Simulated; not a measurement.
For CdSiP2 (model structure, started from the chalcopyrite type, I-42d, No. 122, 8 atoms in the cell), PBEsol (plane waves, PAW) gives:

```
Quantity                              Result
------------------------------  ------------
equilibrium lattice constant a       5.644 Å
lattice parameter c                 10.500 Å
cohesive energy                 3.70 eV/atom
```

**Question.** What does PBE-D3(BJ) (PAW) give for the same quantities?

**Answer.** 
- lattice constant a: 5.661 Å (increases by 0.3 %)
- lattice parameter c: 10.431 Å (decreases by 0.7 %)
- cohesive energy: 3.64 eV/atom (drops by 0.06 eV/atom)

Changes are worked out from the printed values.

Unless a cell is named, each level is at its own relaxed cell (PBEsol 20.91, PBE-D3(BJ) 20.89 Å³/atom).

The program's density-functional and Hartree–Fock values are scalar-relativistic unless marked +SOC, with PAW data made under PBE.

A model structure was made by putting elements into a prototype or built by hand; it is no filed structure, need not be a known phase, and can be a saddle point held by its symmetry.
